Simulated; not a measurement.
**ZrSe2 under a change: pressure 30 GPa**

Start from ZrSe2 in the CdI2 type structure (space group P-3m1, No. 164; a = 3.735 Å, c = 6.032 Å; layered, stacked along the Cartesian z axis).

Modification: cell and atoms relaxed at a pressure of 30 GPa.

The values are results of an electronic-structure code, PBE-D3(BJ), PAW, cutoff 420 eV, no spin-orbit coupling, not measurements. k-mesh 14×14×8 (Γ-centred); smearing 0.05 eV (Fermi–Dirac).

- Volume per atom: 17.29 Å³ (base 24.29 Å³)
- Density: 7.97 g/cm³ (base 5.68 g/cm³)
- Lattice parameter a: 3.302 Å (base 3.735 Å)
- c/a ratio: 1.664 (base 1.615)
- Shortest interatomic distance: 2.556 Å (base 2.684 Å)
- Enthalpy H = E + PV relative to the base's energy: +3.72 eV/atom
- Band gap: zero (base zero)

Final structure:

```
CELL_PARAMETERS angstrom
      3.30221     0.00000     0.00000
     -1.65111     2.85980     0.00000
      0.00000     0.00000     5.49401
ATOMIC_POSITIONS crystal
  Zr 0.00000 0.00000 0.00000
  Se 0.33333 0.66667 0.30981
  Se 0.66667 0.33333 0.69019
```

Load acts through the strain it causes; cell and atoms are relaxed under it. Whether these cells are dynamically stable was not tested. Competing high-pressure phases were not computed. All final runs are without spin polarisation. Gaps under 0.05 eV, about the width of the smearing, are given as zero. The base's near-zero gap (0.02 eV) is PBE's underestimate: real ZrSe2 is a semiconductor at ambient pressure. At 30 GPa the bands overlap by 1.34 eV at this level.
